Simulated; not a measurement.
**Effect of two layers a cell, second shifted by a/√3 one way, start P-3m1 on hypothetical CdI2 type CeO2**

Consider CeO2 in the CdI2 type structure (space group P-3m1, No. 164; a = 3.5682 Å, c = 4.3317 Å; a hypothetical phase, not in the database extracts checked).

One thing is altered: the layers are restacked (two layers a cell, second shifted by a/√3 one way, start P-3m1; a/√3 is a third of the long diagonal of a hexagonal layer's cell, and shifts in brackets are in units of the in-plane vectors) and relaxed. On relaxing, the layers bonded together in pairs: each Ce gained a seventh O neighbour, at 2.36 Å, from the next layer. The changes below therefore include this new bonding and aren't those of stacking alone.

Level of theory: Kohn–Sham DFT with the PBEsol-D3(BJ) functional, run with PAW and 420 eV plane waves, no spin-orbit coupling, earlier PAW set. Settings: 10×10×4 k-points, 0.05 eV Fermi–Dirac smearing, for the changed cell.

- Volume per atom = 15.36 Å³ (base 15.92 Å³)
- Energy relative to the base (σ→0) = -147 meV/atom
- Band gap = 2.00 eV (base 2.27 eV)
- Gap character (in this cell's own zone, which can be folded) = indirect, k = (0, 0.300, 0) in the run's primitive reciprocal basis → Γ

Final structure:

```xyz
6
Lattice="3.6707 0.0000 0.0000 -1.8353 3.1789 0.0000 0.0000 0.0000 7.8980" Properties=species:S:1:pos:R:3 pbc="T T T"
O      0.0000     2.1193     0.7645
Ce     1.8353     1.0596     1.5987
O      0.0000     0.0000     2.4214
O      0.0000     0.0000     5.4767
Ce     0.0000     2.1193     6.2994
O      1.8353     1.0596     7.1335
```

Cost of the whole job for the changed cell (relaxation, final SCF and bands): about 2.1 core-minutes (a rough figure).

Whether these cells are dynamically stable was not tested. The base's starting moments died away, as expected for Ce⁴⁺ with its empty 4f shell. All final runs are without spin polarisation.
